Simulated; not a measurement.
Band offsets of CdSe less CdS at a (001) junction, both in the zinc blende type (CdS and CdSe held in this type, which need not be the stable form) on the lattice of CdS strained by +1 %, plain interfaces, from a 6/6 superlattice relaxed at PBE. Every level ran on that geometry; hybrids on coarser meshes.

Methods: PBE (plane waves to 420 eV, PAW); r2SCAN (plane waves to 500 eV, PAW); HSE06 (plane waves to 420 eV, PAW); HSE06 with spin-orbit coupling (plane waves to 420 eV, PAW). Geometries and values that name no level are of the first. Values not marked SOC have no spin–orbit coupling; PBE gaps are too small against experiment. Its k-point mesh 6×6×1, Fermi–Dirac width 0.01 eV. HSE06 ran on meshes of its own (5×5×4, 5×5×3, 4×4×1, 4×4×3); its edges and gaps are taken over the mesh and over extra points off it, mostly where PBE has its edges.

```json
[
 {"level": "PBE", "valence offset (eV)": "+0.40", "conduction offset (eV)": "-0.15", "alignment": "type I"},
 {"level": "r2SCAN", "valence offset (eV)": "+0.41", "conduction offset (eV)": "-0.11", "alignment": "type I"},
 {"level": "HSE06 edges, PBE line-up", "valence offset (eV)": "[?]", "conduction offset (eV)": "[?]", "alignment": "[?]"},
 {"level": "HSE06", "valence offset (eV)": "[?]", "conduction offset (eV)": "[?]", "alignment": "–"},
 {"level": "HSE06+SOC", "valence offset (eV)": "[?]", "conduction offset (eV)": "[?]", "alignment": "[?]"}
]
```

Problem. Some entries are withheld; supply them.

Solution. 
- HSE06 edges, PBE line-up, valence offset (eV): +0.46
- HSE06 edges, PBE line-up, conduction offset (eV): -0.16
- HSE06 edges, PBE line-up, alignment: type I
- HSE06, valence offset (eV): +0.49
- HSE06, conduction offset (eV): -0.13
- HSE06+SOC, valence offset (eV): +0.62
- HSE06+SOC, conduction offset (eV): -0.13
- HSE06+SOC, alignment: type I

Against the last row, PBE's valence offset differs by -0.22 eV and its conduction offset by -0.02 eV (PBE less that row).
